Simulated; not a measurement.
## PbTiO3, element substitutions

The reference is PbTiO3 (space group P4mm, No. 99; a = 3.860 Å, c = 4.260 Å).

Each row replaces one element on all its sites; cell and atoms are relaxed.

Calculations: DFT with PBEsol, PAW potentials and a 420 eV plane-wave cutoff, no SOC.

Task: Only one of these keeps a band gap. Which?
(A) Pb → C
(B) Pb → Sb
(C) O → Te

Result: A, Pb → C. Computed: Pb → C: 0.78 eV; Pb → Sb: zero; O → Te: zero

With Pb and Te present, leaving out spin-orbit coupling can change the band edges. Stability against distortions was not tested. As relaxed here, TiCO3, TiSbO3 and TiPbTe3 are hypothetical phases, not in the database extracts checked. No Hubbard U is applied, and correlation can decide whether such a compound is a metal. All final runs are without spin polarisation. An odd electron count without spin: TiSbO3. TiPbTe3 has a high density of states at the Fermi level and may be magnetic at this level.
